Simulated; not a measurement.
Start from TiAl (space group P4/mmm, No. 123; a = 2.813 Å, c = 4.062 Å; relaxed with 0.1 eV smearing). Axes: x, y, z lie along a, b, c of the conventional cell.

Calculations: plane-wave PAW DFT at the r2SCAN level (unnamed code 500 eV), spin-orbit coupling left out.

Before the change:

| Item | Result |
|---|---|
| Shortest interatomic distance | 2.813 Å |
| Pressure | 0.0 GPa |

It is then changed as follows: the cell is compressed by 0.50 % along x with no lateral relaxation; the atoms relax in the strained cell.

### Question
Predict the new pressure.

### Answer
The pressure (mean of the normal stresses, compression positive) goes from zero to 0.6 GPa.

Whether these cells are dynamically stable was not tested. The final runs are not spin-polarised.
